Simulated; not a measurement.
Start of a relaxation of cubic ZrO2 (1 1 1) on 4H silicon carbide (0 0 1) (film strained to the substrate, faces as cut), prepared with a machine-learned potential:

```
CELL_PARAMETERS angstrom
      6.18818     0.00000     0.03389
      3.09409     5.35912     0.02542
      0.82540    -1.95642    33.57124
ATOMIC_POSITIONS crystal
  Si 0.98088 0.53685 0.10903
  Si 0.47451 0.53336 0.11150
  Si 0.97169 0.03201 0.10991
  Si 0.47849 0.04017 0.10931
  Si 0.92373 0.59056 0.26044
  Si 0.42424 0.59142 0.26048
  Si 0.92414 0.09133 0.26056
  Si 0.42335 0.09091 0.26039
  Si 0.11666 0.23074 0.18467
  Si 0.61724 0.22999 0.18560
  Si 0.11555 0.73143 0.18548
  Si 0.61791 0.73177 0.18492
  Si 0.40039 0.40706 0.03464
  Si 0.81559 0.35921 0.03859
  Si 0.35034 0.82634 0.04053
  Si 0.77177 0.77645 0.03498
  C  0.95839 0.55803 0.16520
  C  0.45593 0.55642 0.16683
  C  0.95476 0.05625 0.16627
  C  0.45802 0.05915 0.16547
  C  0.90344 0.61090 0.31679
  C  0.40451 0.61087 0.31681
  C  0.90353 0.11121 0.31690
  C  0.40437 0.11055 0.31673
  C  0.09701 0.25091 0.24119
  C  0.59687 0.25093 0.24191
  C  0.09674 0.75099 0.24182
  C  0.59737 0.75108 0.24130
  C  0.31765 0.36135 0.08726
  C  0.81904 0.35909 0.09332
  C  0.31151 0.86651 0.09423
  C  0.81711 0.86066 0.08709
  Si 0.87080 0.64286 0.41175
  Si 0.36896 0.64391 0.41059
  Si 0.87043 0.14292 0.41179
  Si 0.36879 0.14441 0.41056
  Si 0.79560 0.69290 0.55879
  Si 0.32964 0.69908 0.56162
  Si 0.79110 0.18896 0.56226
  Si 0.31969 0.19979 0.56254
  Si 0.00822 0.33312 0.48846
  Si 0.50589 0.33815 0.48504
  Si 0.00950 0.83435 0.48824
  Si 0.50608 0.83921 0.48429
  Si 0.23058 0.45106 0.33556
  Si 0.73078 0.45096 0.33610
  Si 0.23050 0.95116 0.33569
  Si 0.73085 0.95078 0.33604
  C  0.85116 0.66005 0.46830
  C  0.34446 0.66558 0.46668
  C  0.85012 0.16002 0.46840
  C  0.34317 0.16738 0.46662
  C  0.67505 0.70679 0.61029
  C  0.43366 0.72415 0.61473
  C  0.63686 0.19911 0.61394
  C  0.39225 0.22276 0.61763
  C  0.98403 0.34571 0.54663
  C  0.47928 0.36327 0.54027
  C  0.98831 0.84883 0.54682
  C  0.47701 0.86785 0.53920
  C  0.20889 0.47081 0.39185
  C  0.71059 0.46949 0.39255
  C  0.20876 0.97074 0.39199
  C  0.71041 0.96959 0.39249
  O  0.27715 0.88374 0.64943
  O  0.78281 0.10710 0.64762
  O  0.88513 0.56744 0.63189
  O  0.99766 0.73477 0.69547
  O  0.32948 0.23597 0.69941
  O  0.63621 0.53667 0.69179
  O  0.60302 0.87053 0.74102
  O  0.96608 0.17930 0.72776
  O  0.31967 0.55939 0.75519
  O  0.18343 0.99155 0.79085
  O  0.65950 0.17663 0.78785
  O  0.94697 0.55421 0.78418
  O  0.92552 0.89187 0.84476
  O  0.26264 0.29385 0.83392
  O  0.58158 0.58105 0.82490
  O  0.52815 0.93403 0.88109
  O  0.92458 0.26577 0.87596
  O  0.33212 0.60954 0.88786
  O  0.17951 0.99913 0.94837
  O  0.63552 0.20500 0.92286
  O  0.92290 0.62681 0.91802
  O  0.86320 0.84466 0.99040
  O  0.32926 0.32009 0.98920
  O  0.56100 0.61916 0.96102
  Zr 0.62727 0.88690 0.67322
  Zr 0.01770 0.25820 0.66590
  Zr 0.34936 0.51190 0.66201
  Zr 0.96368 0.86706 0.75509
  Zr 0.31644 0.21998 0.76774
  Zr 0.67028 0.50239 0.75733
  Zr 0.24860 0.91948 0.84994
  Zr 0.58286 0.24926 0.85971
  Zr 0.87957 0.59498 0.85110
  Zr 0.54863 0.95984 0.95145
  Zr 0.88179 0.32922 0.93947
  Zr 0.22082 0.63816 0.95077
```

All values below come from PBE (plane waves to 420 eV, PAW). Spin–orbit coupling is left out; the runs are not spin-polarised. Its k-point mesh 4×4×1, Fermi–Dirac width 0.05 eV.

Held fixed: cell quantities a, b, gamma; free forces relaxed under 0.04 eV/Å.

Question: What does it relax into, and how much energy is released?

Answer: The energy falls by 3.532 eV, and the end has space group P1.

```
CELL_PARAMETERS angstrom
      6.18821     0.00003     0.02799
      3.09395     5.35899     0.05344
      0.79194    -1.76275    33.82763
ATOMIC_POSITIONS crystal
  Si 0.98915 0.52856 0.10760
  Si 0.48594 0.53495 0.11071
  Si 0.97765 0.02623 0.10860
  Si 0.48109 0.03657 0.10790
  Si 0.93896 0.57241 0.25839
  Si 0.43956 0.57313 0.25846
  Si 0.93868 0.07286 0.25855
  Si 0.43870 0.07291 0.25840
  Si 0.12680 0.21746 0.18294
  Si 0.62700 0.21852 0.18425
  Si 0.12727 0.71827 0.18410
  Si 0.62927 0.71986 0.18324
  Si 0.42079 0.42025 0.03483
  Si 0.85270 0.32321 0.03585
  Si 0.31749 0.85778 0.03732
  Si 0.75402 0.75997 0.03398
  C  0.96951 0.54635 0.16428
  C  0.46657 0.54660 0.16614
  C  0.96275 0.04389 0.16507
  C  0.46668 0.04957 0.16446
  C  0.92225 0.58826 0.31460
  C  0.42319 0.58883 0.31464
  C  0.92233 0.08875 0.31473
  C  0.42244 0.08853 0.31460
  C  0.11074 0.23379 0.23962
  C  0.61069 0.23442 0.24037
  C  0.11097 0.73413 0.24033
  C  0.61179 0.73488 0.23971
  C  0.32950 0.36522 0.08755
  C  0.82547 0.35568 0.09253
  C  0.31652 0.86429 0.09343
  C  0.81655 0.85230 0.08675
  Si 0.89721 0.61357 0.40850
  Si 0.39372 0.61609 0.40786
  Si 0.89659 0.11314 0.40839
  Si 0.39345 0.11658 0.40769
  Si 0.84142 0.65487 0.55616
  Si 0.37167 0.65763 0.55774
  Si 0.83179 0.15656 0.55979
  Si 0.35711 0.16177 0.55846
  Si 0.04068 0.29801 0.48406
  Si 0.53885 0.30468 0.48194
  Si 0.04223 0.80061 0.48440
  Si 0.53837 0.80700 0.48152
  Si 0.25027 0.42760 0.33308
  Si 0.75071 0.42697 0.33354
  Si 0.25016 0.92740 0.33322
  Si 0.75057 0.92675 0.33337
  C  0.88147 0.62809 0.46517
  C  0.37732 0.63296 0.46381
  C  0.88021 0.12745 0.46486
  C  0.37607 0.13416 0.46347
  C  0.71934 0.63986 0.60667
  C  0.50335 0.63119 0.60959
  C  0.65759 0.17552 0.61202
  C  0.43268 0.17981 0.61220
  C  0.02212 0.30983 0.54215
  C  0.51936 0.32496 0.53693
  C  0.02772 0.81348 0.54351
  C  0.52118 0.82972 0.53621
  C  0.23377 0.44378 0.38924
  C  0.73436 0.44252 0.39012
  C  0.23368 0.94342 0.38938
  C  0.73407 0.94228 0.38993
  O  0.22653 0.94344 0.66823
  O  0.73854 0.17616 0.64982
  O  0.87550 0.60422 0.63882
  O  0.93661 0.79432 0.70109
  O  0.29958 0.29680 0.69749
  O  0.59506 0.57300 0.69699
  O  0.53957 0.93102 0.74368
  O  0.93608 0.25335 0.73807
  O  0.26832 0.60335 0.75671
  O  0.16697 0.01065 0.79607
  O  0.61548 0.22823 0.78811
  O  0.89265 0.61624 0.78830
  O  0.87933 0.93534 0.84737
  O  0.22594 0.34482 0.83593
  O  0.54761 0.61865 0.82997
  O  0.48274 0.97423 0.88413
  O  0.89371 0.30084 0.87884
  O  0.29378 0.63961 0.89175
  O  0.14736 0.01613 0.94931
  O  0.62153 0.22656 0.92661
  O  0.87327 0.67485 0.91994
  O  0.84127 0.83483 0.99133
  O  0.33558 0.33426 0.99301
  O  0.53606 0.63934 0.96466
  Zr 0.57609 0.93108 0.67632
  Zr 0.97194 0.29946 0.67887
  Zr 0.31540 0.57441 0.66432
  Zr 0.91466 0.91034 0.75946
  Zr 0.26443 0.27181 0.77304
  Zr 0.60525 0.56666 0.76500
  Zr 0.20690 0.94690 0.85445
  Zr 0.54255 0.28295 0.86636
  Zr 0.84605 0.63349 0.85512
  Zr 0.50174 0.99226 0.95077
  Zr 0.86028 0.36301 0.94058
  Zr 0.19781 0.64661 0.95300
```
